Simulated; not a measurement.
# How far PBE and PBEsol part for InP, tensor shear ε_xy = +0.57 %

Start from InP in the zinc blende structure (space group F-43m, No. 216; a = 5.960 Å). Axes: x, y, z lie along the cube axes.

(Cell as relaxed with PBE.)

Levels (PAW, earlier PAW set): PBE (420 eV, spin-orbit coupling left out); PBEsol (420 eV, no SOC).

Each level relaxes its own structure.

| base | PBE | PBEsol |
|---|---|---|
| volume per atom | 26.46 Å³ | 25.40 Å³ |
| lattice parameter a | 5.960 Å | 5.879 Å |
| band gap | 0.44 eV | 0.57 eV |

Now apply this change: tensor shear ε_xy = +0.57 % (engineering shear γ = 0.0114); the atoms relax in the strained cell.

| quantity | PBE | PBEsol |
|---|---|---|
| stress (xx, yy, zz, yz, xz, xy; compression positive) | (0.00, 0.00, 0.00, 0.00, 0.00, -0.47) GPa | … |
| energy relative to the base (free energy F) | +0.4 meV/atom | … |
| shortest interatomic distance | 2.577 Å | … |

Question: What does PBEsol give?

Answer: 
- stress (xx, yy, zz, yz, xz, xy; compression positive), PBEsol: (0.01, 0.01, 0.00, 0.00, 0.00, -0.48) GPa
- energy relative to the base (free energy F), PBEsol: +0.4 meV/atom
- shortest interatomic distance, PBEsol: 2.543 Å

PBE's shortest interatomic distance lies 0.034 Å above PBEsol's (1.4 %); the two agree on the energy relative to the base. Neither level is exact; PBEsol is the comparison here, not a measurement.

No phonon test of stability was made.
